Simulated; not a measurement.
We consider zinc-blende ZnO (metastable phase), described by PBE (PAW).

Run with plane-wave cutoff 520 eV, 12×12×12 k mesh, Fermi–Dirac smearing 0.01 eV, scalar-relativistic PAW data made under PBE.

The volume scan:

```json
[
 {"V (Å³/atom)": "11.570", "E − E_lowest (meV/atom)": "20.00"},
 {"V (Å³/atom)": "11.816", "E − E_lowest (meV/atom)": "8.56"},
 {"V (Å³/atom)": "12.062", "E − E_lowest (meV/atom)": "2.06"},
 {"V (Å³/atom)": "12.308", "E − E_lowest (meV/atom)": "0.00"},
 {"V (Å³/atom)": "12.554", "E − E_lowest (meV/atom)": "1.92"},
 {"V (Å³/atom)": "12.800", "E − E_lowest (meV/atom)": "7.40"},
 {"V (Å³/atom)": "13.046", "E − E_lowest (meV/atom)": "16.08"}
]
```

What bulk modulus B0 and pressure derivative B′ does a third-order Birch–Murnaghan fit give?

V0 = 12.308 Å³/atom, B0 = 129 GPa, B′ = 4.4 (fit to the energies at full precision).

Note: the relaxation could not lower the start's symmetry, so the cell can be a saddle point above a distorted one.

Computed values are for the static lattice.

Cost on a shared machine: roughly 24 core-seconds.
